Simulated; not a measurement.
For B2O3 (P3₁21, No. 152), PBE (PAW) gives:

* **lattice parameter a**: 4.405 Å
* **c axis length**: 8.903 Å

Task: What does r²SCAN-D4 (plane waves, PAW) give for the same quantities?

Result: 
- lattice constant a: 4.331 Å (decreases by 1.7 %)
- lattice parameter c: 8.284 Å (drops by 7.0 %)

Changes are worked out from the printed values.

Unless a cell is named, each level is at its own relaxed cell (PBE 9.97, r²SCAN-D4 8.97 Å³/atom).

The program's density-functional and Hartree–Fock values are scalar-relativistic unless marked +SOC, with PAW data made under PBE.
